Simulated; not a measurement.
## What pressure 0.3 GPa does to Eu

Base system: Eu in the bcc (W type) structure (space group Im-3m, No. 229; a = 4.236 Å; ferromagnetic).

The change: cell and atoms relaxed at a pressure of 0.3 GPa.

Computed with Kohn–Sham DFT with the PBEsol functional, run with PAW and 420 eV plane waves, no spin-orbit coupling. Γ-centred 15×15×15 mesh, Fermi–Dirac width 0.05 eV.

The volume per atom drops by 0.684 Å³ to 37.32 Å³ and the density grows by 0.12 g/cm³ (6.64 g/cm³ → 6.76 g/cm³). The lattice parameter a decreases by 2.6 pm (423.6 pm → 421.0 pm) and the shortest interatomic distance shrinks by 2.21 pm, from 366.9 pm to 364.6 pm. The enthalpy H = E + PV relative to the base's energy amounts to +0.07 eV/atom and the band gap is still zero. The magnetic state remains ferromagnetic and the largest site moment is nearly the same (6.97 μB before, 6.96 μB under pressure).

Final structure:

```
CELL_PARAMETERS angstrom
     -2.10525     2.10525     2.10525
      2.10525    -2.10525     2.10525
      2.10525     2.10525    -2.10525
ATOMIC_POSITIONS crystal
  Eu 0.00000 0.00000 0.00000
```

Other magnetic orders, which the real material may have, were not ruled out. The state of the 4f shell was not checked for lower solutions. Load acts through the strain it causes; cell and atoms are relaxed under it. Whether these cells are dynamically stable was not tested.
